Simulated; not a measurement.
Starting structure for a constructed model of the (111) surface of fcc Au, a layer of Mn in place of the second plane (bottom of the slab: a bare face, its two planes held).

```xyz
6
Lattice="2.9396 0.0000 0.0000 -1.4698 2.5458 0.0000 0.0000 0.0000 28.5000" Properties=species:S:1:pos:R:3 pbc="T T T"
Au     0.0000     1.6972     8.2316
Au     1.4698     0.8486    10.6317
Au     0.0000     0.0000    13.0319
Au     0.0000     1.6972    15.4321
Mn     1.4698     0.8486    17.8503
Au     0.0000     0.0000    20.2684
```

Computed with PBE (plane waves to 420 eV, PAW).

Model: 6-atom slab, 12.0 Å thick at the start, 15x15x1 mesh, Fermi-Dirac 0.1 eV, dipole correction, 2 atoms held, the rest relaxed; held to the start's symmetry, so lower structures may exist; spin-polarised, no spin-orbit, no U. Held atoms (counted from 1): 1, 2.

**Question.** Which atoms move most when this structure relaxes, how far, and what energy is gained?

**Answer.** the energy falls by 0.22 eV. The run ends with a moment of 4.1 μB a cell. It is one candidate, not shown to be the stable structure of the face. Moves over a fifth of the largest (Å, atoms counted from 1):

| atom | Δx | Δy | Δz |
|---|---|---|---|
| Au6 | 0.00 | 0.00 | -0.49 |
| Mn5 | 0.00 | 0.00 | -0.22 |

Path of the relaxation:

```csv
step,E − E_final (eV),largest force component (eV/Å)
1,0.222,0.816
2,0.043,0.343
3,0.007,0.103
4,0.000,0.009
5,0.000,0.009
```
